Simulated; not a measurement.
# Pressure series in WO3

Take WO3 (space group P6/mmm, No. 191) as the base.

```yaml
crystal:
  lattice:
    - [7.44226, 0.00000, 0.00000]
    - [-3.72113, 6.44518, 0.00000]
    - [0.00000, 0.00000, 3.82609]
  atoms:
    - { symbol: W, position: [0.50000, 0.50000, 0.00000] }
    - { symbol: W, position: [0.00000, 0.50000, 0.00000] }
    - { symbol: W, position: [0.50000, 0.00000, 0.00000] }
    - { symbol: O, position: [0.21452, 0.42904, 0.00000] }
    - { symbol: O, position: [0.78548, 0.57096, 0.00000] }
    - { symbol: O, position: [0.78548, 0.21452, 0.00000] }
    - { symbol: O, position: [0.21452, 0.78548, 0.00000] }
    - { symbol: O, position: [0.57096, 0.78548, 0.00000] }
    - { symbol: O, position: [0.42904, 0.21452, 0.00000] }
    - { symbol: O, position: [0.00000, 0.50000, 0.50000] }
    - { symbol: O, position: [0.50000, 0.00000, 0.50000] }
    - { symbol: O, position: [0.50000, 0.50000, 0.50000] }
```

Cell and atoms are relaxed at each pressure.

The values are results of PBE/PAW, no spin-orbit coupling, not measurements.

```tsv
pressure (GPa)	volume per atom (Å³/atom)
-2	15.472
-1	15.382
0	15.294
0.3	?
0.7	15.235
1.5	15.166
3	15.042
7.5	14.694
10	14.514
```

Task: Fit the third-order Birch–Murnaghan form P(V) = (3B₀/2)[(V₀/V)^(7/3) − (V₀/V)^(5/3)]·[1 + (3/4)(B₀′ − 4)((V₀/V)^(2/3) − 1)] (squares taken in P) to the rows shown and predict the withheld row.

Result: Least squares on the printed values gives V₀ = 15.294 Å³/atom, B₀ = 176 GPa, B₀′ = 3.1; this predicts 15.268 Å³/atom, and the run gives 15.269 Å³/atom, in agreement.

Load acts through the strain it causes; cell and atoms are relaxed under it. No phonon test of stability was made. Competing high-pressure phases were not computed.
